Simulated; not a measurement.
## GaSb: biaxial strain +0.42 %, plane normal [111], relaxed out of plane

Take GaSb in the zinc blende structure (space group F-43m, No. 216; a = 6.213 Å) as the base. Axes: x, y, z lie along the cube axes.

Perturbation: tensile biaxial strain of 0.42 % in the plane normal to [111], as in epitaxy on a mismatched substrate; the out-of-plane cell vector and the atoms relax.

Method: PBE, PAW, cutoff 420 eV, no spin-orbit coupling. k-mesh 13×13×13 (Γ-centred); smearing 0.05 eV (Fermi–Dirac).

The volume per atom goes up by 0.198 Å³ (29.99 Å³ → 30.18 Å³) and the space group changes from F-43m (No. 216) to R3m (No. 160). The shortest interatomic distance hardly moves (269.0 pm against 269.2 pm) and the energy goes up by 0.3 meV/atom. The band gap is still zero and the valley order (the lowest conduction-band minima on the path, energy above the VBM, named in the base's zone) comes out as Γ 0.02 eV; L along [111] 0.25 eV; L along [1-1-1] 0.31 eV; a point along [001], about 0.9 Å⁻¹ from Γ 0.93 eV. The out-of-plane strain is -0.18 % (rough) and the mean in-plane stress (compression positive) is -0.4 GPa (rough).

Final structure (turned so that z lies along the plane normal):

```
GaSb
1.0
    4.41201     0.00000     0.00000
    2.20601     3.82091     0.00000
    2.20601    -1.27364     3.58089
Ga Sb
1 1
Direct
  0.00055   0.99973   0.99918
  0.49945   0.25027   0.75082
```

Without a gap, meshes like the base's 13×13×13 leave anisotropic stresses uncertain by several tenths of a GPa, and small strain energies with them. With Sb present, leaving out spin-orbit coupling can change the band edges. No phonon test of stability was made. All final runs are without spin polarisation. Gaps under 0.05 eV, about the width of the smearing, are given as zero. A zero or small gap of GaSb can be the functional's error rather than a property of the material.
